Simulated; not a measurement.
The parent structure is KI in the rock salt structure (space group Fm-3m, No. 225; a = 7.007 Å). Axes: x, y, z lie along the cube axes.

Modification: uniaxial strain ε_yy = −4.24 %, all other strain components held at zero, atoms relaxed at fixed cell.

Calculations: PBEsol/PAW, scalar-relativistic without spin-orbit coupling.

Task: Give the band edges at the high-symmetry points of the new zone, measured from its valence-band maximum.

Result: 
```
point  valence edge (eV)  conduction edge (eV)
-----  -----------------  --------------------
Γ                   0.00                  3.95
X                  -0.38                  4.71
P                  -0.78                  6.50
N                  -0.42                  5.43
M                  -0.48                  4.66
S                  -0.49                  5.30
S₀                 -0.49                  5.30
R                  -0.69                  6.04
G                  -0.69                  6.04
```

The gap is 3.95 eV, direct at Γ.

Spin-orbit coupling, missing from the scalar runs, can matter with I. No phonon test of stability was made. k-point labels follow each cell's own Brillouin zone.
